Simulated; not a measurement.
Start from Mg₂Si (space group Fm-3m, No. 225; a = 6.364 Å). Axes: x, y, z lie along the cube axes.

Level of theory: plane-wave PAW DFT at the PBE level (unnamed code 420 eV), no SOC, earlier PAW set.

A first run, uniaxial strain ε_zz = +1.50 %, gives secant values C11 ≈ 110 GPa and C12 ≈ 22 GPa from its stress. A second run applies isotropic strain −0.74 %.

Question: What does linear elasticity predict for the bulk modulus −ΔP/(ΔV/V₀) in the second run, and what does the run give?

Answer: Linear elasticity: (C11 + 2 C12)/3 = 51 GPa. The run gives 57 GPa; any difference comes from nonlinear terms at these strains and numerical noise.

No phonon test of stability was made.
